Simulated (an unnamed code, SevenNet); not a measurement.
For Ba2N (R-3m, No. 166, 3 atoms in the cell; start mp-1892), the machine-learned potential SevenNet-l3i5 (trained on PBE and PBE+U data) gives:

```
Item                   Value
------------------  --------
lattice constant a   4.064 Å
c axis length       23.053 Å
```

### Question
What does PBE (PAW; the unnamed code) give for the same quantities?

### Answer

- lattice constant a: 4.023 Å (shrinks by 1.0 %)
- lattice parameter c: 22.767 Å (falls by 1.2 %)

Changes are worked out from the printed values.

Unless a cell is named, each level is at its own relaxed cell (SevenNet-l3i5 36.63, PBE 35.45 Å³/atom).

Caveats: the relaxation could not lower the start's symmetry, so the cell can be a saddle point above a distorted one (SevenNet-l3i5, PBE). The unnamed code's density-functional and Hartree–Fock values are scalar-relativistic unless marked +SOC, with PAW data made under PBE.

A start named mp-… is a Materials Project structure, which need not be a measured phase.
